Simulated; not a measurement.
**SrZn₂As₂ (P-3m1, No. 164, 5 atoms in the cell; start mp-7770): smallest direct gap on the k points sampled by level of theory**

No measured value is used here.

Question: Put these levels in order of the smallest direct gap on the k points sampled that they give for SrZn₂As₂ (P-3m1, No. 164, 5 atoms in the cell; start mp-7770), smallest first: LDA, PBE0, PBEsol.

Answer: LDA (0.23 eV), PBEsol (0.33 eV), PBE0 (1.82 eV)

Computed values are for a static lattice. Spin–orbit coupling is included only where a level's name says +SOC; with heavier elements it mostly lowers gaps and can invert bands.  Values are at the PBEsol cell. Cutoffs and k meshes differ between the levels. The program's density-functional and Hartree–Fock values are scalar-relativistic unless marked +SOC, with PAW data made under PBE.

A start named mp-… is a Materials Project structure, which need not be a measured phase.
